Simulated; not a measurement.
# ZnAu: tensor shear ε_yz = +0.29 %

Consider ZnAu in the CsCl type structure (space group Pm-3m, No. 221; a = 3.1868 Å; relaxed with 0.1 eV smearing). Axes: x, y, z lie along the cube axes.

The change: a pure shear with ε_yz = ε_zy = 0.0029; the atoms relax in the strained cell.

All numbers come from PBE/PAW, scalar-relativistic without spin-orbit coupling. k-mesh 18×18×18 (Γ-centred); smearing 0.1 eV (Fermi–Dirac).

- Volume per atom: 16.18 Å³ (base 16.18 Å³)
- Space group: Cmmm (No. 65) (base Pm-3m (No. 221))
- Shortest interatomic distance: 275.4 pm (base 276.0 pm)
- Energy relative to the base (free energy F): +0.1 meV/atom
- Band gap: zero (base zero)
- Stress (xx, yy, zz, yz, xz, xy; compression positive): (0.0, 0.0, 0.0, -0.3, 0.0, 0.0) GPa

Final structure:

```xyz
2
Lattice="3.1868 0.0000 0.0000 0.0000 3.1868 0.0092 0.0000 0.0092 3.1868" Properties=species:S:1:pos:R:3 pbc="T T T"
Zn     1.5934     1.5980     1.5980
Au     0.0000     0.0000     0.0000
```

Stability against distortions was not tested.
